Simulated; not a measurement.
Here is the system:

```xyz
6
Lattice="3.3184 0.0000 0.0000 -1.6592 2.8738 0.0000 0.0000 0.0000 12.9397" Properties=species:S:1:pos:R:3 pbc="T T T"
W      1.6592     0.9579     9.7048
W      0.0000     1.9159     3.2349
Se     1.6592     0.9579     4.9073
Se     0.0000     1.9159    11.3771
Se     0.0000     1.9159     8.0324
Se     1.6592     0.9579     1.5626
```

No spin polarisation.

Calculations: DFT with PBE-D3(BJ), PAW potentials and a 420 eV plane-wave cutoff, no spin-orbit coupling. k-mesh 12×12×3 (Γ-centred); smearing 0.05 eV (Fermi–Dirac).

Problem. Estimate the gap character.

Solution. Indirect, Γ → K–Γ (47 % along).

Problem. Predict the hole mass.

Solution. 1.3 mₑ along c, 0.70 mₑ across (at Γ).

Problem. Predict the band gap.

Solution. 0.93 eV.

Spin-orbit coupling, missing from the scalar runs, can matter with W. The cells carry an imposed strain or load. Effective masses come from finite differences of ±0.01 Å⁻¹. Whether these cells are dynamically stable was not tested. The cell was made from WSe2 (space group P6_3/mmc, No. 194; layered, stacked along the Cartesian z axis) by this change: isotropic strain +1.20 %.
